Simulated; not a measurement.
Slab thickness and the (110) surface of diamond: the same face, mesh and vacuum, all atoms relaxed.

These are PBE (plane waves to 420 eV, PAW) values and carry that method's errors. The costs scatter too much to rank neighbouring slabs: the 20-atom run took longer than the thicker ones, which is no effect of thickness.

| atoms | thickness (Å) | γ (J/m²) | ionisation potential, top face (eV) | rough cost |
|---|---|---|---|---|
| 14 | 7.2 | 5.16 | (withheld) | very roughly 50 core-seconds |
| 16 | 8.5 | 5.16 | 6.23 | around 60 core-seconds (rough) |
| 18 | 9.8 | 5.16 | 6.19 | roughly 70 core-seconds |
| 20 | 11.0 | 5.16 | 6.23 | very roughly 3.0 core-minutes |
| 22 | 12.3 | 5.16 | 6.24 | very roughly 100 core-seconds |
| 24 | 13.5 | 5.16 | 6.24 | about 2.1 core-minutes (a rough figure) |
| 28 | 16.1 | 5.16 | 6.24 | around 2.5 core-minutes (rough) |

**Question.** Some entries are withheld; supply them.

**Answer.** 
- 14, ionisation potential, top face (eV): 6.21
